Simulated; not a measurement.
In(P,As,Sb) alloys, zinc blende start, 16-atom cells

Cells and atoms relaxed. Order is of the mixed sites (0 random in a large crystal, negative unlike neighbours favoured). In cells this small even random mixes come out negative: cell 5 is a random one, cell 3 a clustered one and cell 4 an ordered one. Sheared cells and those that changed their type are left out. Enthalpies are against end members in the zinc blende type.

Level of theory: PBE (plane waves to 420 eV, PAW). No spin–orbit coupling; with elements this heavy it can move edges by tenths of an eV. Gaps are read on a 4×4×4 k-mesh. PBE wrongly closes the gaps of InAs and InSb, with the In s-like state below the valence top, so the near-zero gaps here are no guide to the real alloys' gaps.

```csv
site fractions,space group,order in the first shell,volume (Å³/atom),mixing enthalpy (meV a site of the first mixed sublattice),PBE gap (eV)
"(1) P 0.125, As 0.375, Sb 0.500",Cm,-0.12,32.56,63,0.02
"(2) P 0.125, As 0.375, Sb 0.500",Cm,-0.12,32.56,63,0.02
"(3) P 0.125, As 0.500, Sb 0.375",R3m,-0.05,31.73,61,0.00
"(4) P 0.125, As 0.500, Sb 0.375",I-4m2,-0.26,31.72,60,0.00
"(5) P 0.125, As 0.500, Sb 0.375",Cm,-0.12,31.73,63,0.03
"(6) P 0.375, As 0.250, Sb 0.375",Cm,-0.14,30.87,87,0.02
"(7) P 0.625, As 0.250, Sb 0.125",Imm2,-0.18,28.40,53,[?]
```

Question: Some entries are withheld; supply them.

Answer: 
- (7) P 0.625, As 0.250, Sb 0.125, PBE gap (eV): 0.09
